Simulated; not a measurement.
Here is the system:

```yaml
crystal:
  lattice:
    - [3.93765, 0.00000, 0.00000]
    - [0.00000, 3.93765, 0.00000]
    - [0.00000, 0.00000, 3.93765]
  atoms:
    - { symbol: Ba, position: [0.00000, 0.00000, 0.00000] }
    - { symbol: Ti, position: [0.50000, 0.50000, 0.50000] }
    - { symbol: O, position: [0.00000, 0.50000, 0.50000] }
    - { symbol: O, position: [0.50000, 0.50000, 0.00000] }
    - { symbol: O, position: [0.50000, 0.00000, 0.50000] }
```

A single point on BaTiO3 with a change (isotropic strain −2.03 %), applied to the cell relaxed with PBE.

Computed with PBE, spin-orbit coupling included. Settings: 8×8×8 k-points, 0.05 eV Fermi–Dirac smearing.

### Question
Predict the electron mass (degenerate bands, along [100]).

### Answer
0.39, 1.1 mₑ (at Γ).

### Question
What width of the top valence band does the calculation give?

### Answer
0.98 eV.

### Question
What is the computed gap character?

### Answer
Indirect, from R to Γ, but only just: the valence band at Γ lies about 0.002 eV below its maximum at R, so the gap is direct for practical purposes.

### Question
What is the computed hole mass (degenerate bands, along [100])?

### Answer
0.78, 2.2 mₑ (at R).

The strained cell was held fixed. Masses are band curvatures over ±0.01 Å⁻¹ around the edge. Whether these cells are dynamically stable was not tested. The cell was made from BaTiO$_{3}$ in the cubic perovskite structure (space group Pm-3m, No. 221) by this change: isotropic strain −2.03 %. Many cubic perovskites are stable only at high temperature; tilts and polar distortions were not tested. This is not the structure that BaTiO3 has at room temperature and ambient pressure.
